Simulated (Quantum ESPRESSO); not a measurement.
# Quantum ESPRESSO run on RuS2 (Pa-3, 12 atoms in the cell): self-consistent single point

Method of the run: PBE, PseudoDojo standard norm-conserving (PBE) pseudopotentials (plane waves; Quantum ESPRESSO).

Input as run:

```fortran
&CONTROL
 calculation = 'scf',
 prefix = 'run',
 outdir = './tmp/',
 pseudo_dir = './',
 verbosity = 'high',
 tprnfor = .true.,
 tstress = .true.,
/
&SYSTEM
 ibrav = 0,
 nat = 12,
 ntyp = 2,
 ecutwfc = 85,
 occupations = 'smearing',
 smearing = 'gauss',
 degauss = 0.0036749,
/
&ELECTRONS
 conv_thr = 1e-10,
/
ATOMIC_SPECIES
Ru   101.0700  Ru.upf
S     32.0600  S.upf
CELL_PARAMETERS {angstrom}
   5.722952000     0.000000000     0.000000000
   0.000000000     5.722952000     0.000000000
   0.000000000     0.000000000     5.722952000
ATOMIC_POSITIONS {crystal}
Ru    0.000000000    0.500000000    0.500000000
Ru    0.500000000    0.500000000    0.000000000
Ru    0.500000000    0.000000000    0.500000000
Ru    0.000000000    0.000000000    0.000000000
S     0.388200000    0.111800000    0.888200000
S     0.611800000    0.888200000    0.111800000
S     0.111800000    0.888200000    0.388200000
S     0.888200000    0.111800000    0.611800000
S     0.888200000    0.388200000    0.111800000
S     0.111800000    0.611800000    0.888200000
S     0.611800000    0.611800000    0.611800000
S     0.388200000    0.388200000    0.388200000
K_POINTS {automatic}
3 3 3  1 1 1
```

The program printed (abridged):

```
     Message from routine setup:
     using ibrav=0 with symmetry is DISCOURAGED, use correct ibrav instead
     G-vector sticks info
     --------------------
     sticks:   dense  smooth     PW     G-vecs:    dense   smooth      PW
     Sum        3149    3149    877               133819   133819   19597

     bravais-lattice index     =            0
     lattice parameter (alat)  =      10.8148  a.u.
     unit-cell volume          =    1264.9021 (a.u.)^3
     number of atoms/cell      =           12
     number of atomic types    =            2
     number of electrons       =       112.00
     number of Kohn-Sham states=           67
     kinetic-energy cutoff     =      85.0000  Ry
     charge density cutoff     =     340.0000  Ry
     scf convergence threshold =      1.0E-10
     mixing beta               =       0.7000
     number of iterations used =            8  plain     mixing
     Exchange-correlation= PBE
                           (   1   4   3   4   0   0   0)

     crystal axes: (cart. coord. in units of alat)
               a(1) = (   1.000000   0.000000   0.000000 )
               a(2) = (   0.000000   1.000000   0.000000 )
               a(3) = (   0.000000   0.000000   1.000000 )

     reciprocal axes: (cart. coord. in units 2 pi/alat)
               b(1) = (  1.000000  0.000000  0.000000 )
               b(2) = (  0.000000  1.000000  0.000000 )
               b(3) = (  0.000000  0.000000  1.000000 )

     ./Ru.upf
     Pseudo is Norm-conserving + core correction, Zval = 16.0
     Using radial grid of 1584 points,  6 beta functions with:

     ./S.upf
     Pseudo is Norm-conserving + core correction, Zval =  6.0
     Using radial grid of 1148 points,  6 beta functions with:

     atomic species   valence    mass     pseudopotential
     Ru               16.00   101.07000     Ru( 1.00)
     S                 6.00    32.06000     S ( 1.00)

   [... lines left out ...]
         5        S      tau(   5) = (  0.3882000  0.1118000  0.8882000  )
         6        S      tau(   6) = (  0.6118000  0.8882000  0.1118000  )
         7        S      tau(   7) = (  0.1118000  0.8882000  0.3882000  )
         8        S      tau(   8) = (  0.8882000  0.1118000  0.6118000  )
         9        S      tau(   9) = (  0.8882000  0.3882000  0.1118000  )
        10        S      tau(  10) = (  0.1118000  0.6118000  0.8882000  )
        11        S      tau(  11) = (  0.6118000  0.6118000  0.6118000  )
        12        S      tau(  12) = (  0.3882000  0.3882000  0.3882000  )

     number of k points=     4  Gaussian smearing, width (Ry)=  0.0037
                       cart. coord. in units 2pi/alat
        k(    1) = (   0.1666667   0.1666667   0.1666667), wk =   0.5925926
        k(    2) = (   0.1666667   0.1666667  -0.5000000), wk =   0.8888889
        k(    3) = (   0.1666667  -0.5000000  -0.5000000), wk =   0.4444444
        k(    4) = (  -0.5000000  -0.5000000  -0.5000000), wk =   0.0740741

     Dense  grid:   133819 G-vectors     FFT dimensions: (  64,  64,  64)

     Initial potential from superposition of free atoms

     starting charge     111.9966, renormalised to     112.0000
     Self-consistent Calculation

     iteration #  1     ecut=    85.00 Ry     beta= 0.70
     Davidson diagonalization with overlap

---- Real-time Memory Report at c_bands before calling an iterative solver
           242 MiB given to the printing process from OS
           199 MiB allocation reported by mallinfo(arena+hblkhd)
------------------
     ethr =  1.00E-02,  avg # of iterations =  2.2

     Threshold (ethr) on eigenvalues was too large:
     Diagonalizing with lowered threshold

     Davidson diagonalization with overlap

---- Real-time Memory Report at c_bands before calling an iterative solver
           298 MiB given to the printing process from OS
           211 MiB allocation reported by mallinfo(arena+hblkhd)
------------------
     ethr =  4.70E-04,  avg # of iterations =  3.5

     total energy              =    -984.85844015 Ry
     estimated scf accuracy    <       0.70765115 Ry

     iteration #  2     ecut=    85.00 Ry     beta= 0.70
     Davidson diagonalization with overlap

   [... lines left out ...]
------------------
     ethr =  6.32E-04,  avg # of iterations =  3.5

     total energy              =    -985.18496518 Ry
     estimated scf accuracy    <       0.01702483 Ry

   [... 6 blocks of this kind left out ...]

     iteration # 10     ecut=    85.00 Ry     beta= 0.70
     Davidson diagonalization with overlap

---- Real-time Memory Report at c_bands before calling an iterative solver
           332 MiB given to the printing process from OS
           272 MiB allocation reported by mallinfo(arena+hblkhd)
------------------
     ethr =  1.07E-12,  avg # of iterations =  5.2

     total energy              =    -985.19019661 Ry
     estimated scf accuracy    <          4.2E-10 Ry

     iteration # 11     ecut=    85.00 Ry     beta= 0.70
     Davidson diagonalization with overlap

---- Real-time Memory Report at c_bands before calling an iterative solver
           337 MiB given to the printing process from OS
           276 MiB allocation reported by mallinfo(arena+hblkhd)
------------------
     ethr =  3.71E-13,  avg # of iterations =  2.0
     End of self-consistent calculation

          k = 0.1667 0.1667 0.1667 ( 16689 PWs)   bands (ev):

   -59.4085 -59.4080 -59.4080 -59.4080 -29.5184 -29.5168 -29.5168 -29.5119
   -29.5119 -29.5112 -29.5092 -29.5092 -29.3006 -29.2988 -29.2988 -29.2988
    -3.1419  -2.0636  -2.0542  -2.0542   0.5161   0.5161   0.6284   1.1145
     6.0652   6.1030   6.1030   6.8915   7.0525   7.0525   7.3329   7.6220
     7.6220   7.9038   7.9038   8.2387   8.6185   8.6185   9.1980   9.1980
     9.2616   9.4845  10.1450  10.1450  11.2626  11.4065  11.4065  11.5672
    11.5672  11.6297  11.8730  11.8730  11.9998  11.9998  12.0629  12.3088
    13.8113  14.5001  14.5001  14.5013  14.7899  15.1645  15.1645  16.1860
    16.1860  16.3266  16.5416

     occupation numbers
     1.0000   1.0000   1.0000   1.0000   1.0000   1.0000   1.0000   1.0000
     1.0000   1.0000   1.0000   1.0000   1.0000   1.0000   1.0000   1.0000
     1.0000   1.0000   1.0000   1.0000   1.0000   1.0000   1.0000   1.0000
     1.0000   1.0000   1.0000   1.0000   1.0000   1.0000   1.0000   1.0000
     1.0000   1.0000   1.0000   1.0000   1.0000   1.0000   1.0000   1.0000
     1.0000   1.0000   1.0000   1.0000   1.0000   1.0000   1.0000   1.0000
     1.0000   1.0000   1.0000   1.0000   1.0000   1.0000   1.0000   1.0000
     0.0000   0.0000   0.0000   0.0000   0.0000   0.0000   0.0000   0.0000
     0.0000   0.0000   0.0000

          k = 0.1667 0.1667-0.5000 ( 16764 PWs)   bands (ev):

   -59.4082 -59.4082 -59.4080 -59.4080 -29.5168 -29.5168 -29.5146 -29.5146
   -29.5119 -29.5119 -29.5096 -29.5096 -29.2997 -29.2997 -29.2988 -29.2988
    -2.5895  -2.5895  -1.9447  -1.9447   0.4366   0.4366   0.6478   0.6478
     5.9573   5.9573   6.3573   6.3573   6.7852   6.7852   7.5509   7.5509
     7.9299   7.9299   8.3640   8.3640   8.7164   8.7164   9.1665   9.1665
     9.8209   9.8209  10.1614  10.1614  11.2830  11.2830  11.5689  11.5689
    11.6724  11.6724  11.8242  11.8242  12.1448  12.1448  12.3332  12.3332
    14.2963  14.2963  14.8765  14.8765  15.1990  15.1991  15.2515  15.2515
    15.5652  15.5652  16.1224

     occupation numbers
   [... lines left out ...]
     the Fermi energy is    13.4345 ev
!    total energy              =    -985.19019661 Ry
   [... lines left out ...]

     convergence has been achieved in  11 iterations

     Forces acting on atoms (cartesian axes, Ry/au):

     atom    1 type  1   force =     0.00000000    0.00000000   -0.00000000
     atom    2 type  1   force =    -0.00000000   -0.00000000    0.00000000
     atom    3 type  1   force =     0.00000000    0.00000000    0.00000000
     atom    4 type  1   force =     0.00000000    0.00000000   -0.00000000
     atom    5 type  2   force =    -0.00474777    0.00474777   -0.00474777
     atom    6 type  2   force =     0.00474777   -0.00474777    0.00474777
     atom    7 type  2   force =     0.00474777   -0.00474777   -0.00474777
     atom    8 type  2   force =    -0.00474777    0.00474777    0.00474777
     atom    9 type  2   force =    -0.00474777   -0.00474777    0.00474777
     atom   10 type  2   force =     0.00474777    0.00474777   -0.00474777
     atom   11 type  2   force =     0.00474777    0.00474777    0.00474777
     atom   12 type  2   force =    -0.00474777   -0.00474777   -0.00474777

     Total force =     0.023259     Total SCF correction =     0.000001

          total   stress  (Ry/bohr**3)                   (kbar)     P=      -60.54
  -0.00041151   0.00000000   0.00000000          -60.54        0.00        0.00
   0.00000000  -0.00041151   0.00000000            0.00      -60.54        0.00
   0.00000000   0.00000000  -0.00041151            0.00        0.00      -60.54

   JOB DONE.
```

The run converged in 11 iterations.

The starting cell comes from a database of computed structures (which also holds hypothetical and non-ambient phases and stackings), without a prior relaxation at this level. Its lattice was rescaled by a random factor within 2.5 % of one. With a pressure of about -6 GPa the cell is away from its equilibrium volume at this level.

Cost on one core of a shared machine: roughly 2 min.
